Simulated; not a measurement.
Start from GaS in the beta-GaS type structure (space group P6_3/mmc, No. 194; a = 3.5793 Å, c = 15.5652 Å; layered, stacked along the Cartesian z axis).

One thing is altered: every lattice vector is stretched by 3.50 %; the atoms relax in the strained cell.

All numbers come from r2SCAN+rVV10, no spin-orbit coupling.

Base, band edges from the VBM (valence, conduction): K -2.08, 2.00; H -1.96, 2.22; M -1.74, 1.86; L -1.99, 2.07; A -0.67, 2.60; Γ 0.00, 2.24 eV.

Task: Give the band edges at the high-symmetry points of the new zone, measured from its valence-band maximum.

Result: 
| point | valence edge (eV) | conduction edge (eV) |
|---|---|---|
| Γ | 0.00 | 1.66 |
| M | -1.58 | 1.93 |
| K | -1.92 | 2.39 |
| A | -0.50 | 1.93 |
| L | -1.74 | 2.07 |
| H | -1.85 | 2.54 |

The gap is 1.66 eV, direct at Γ.

No phonon test of stability was made.
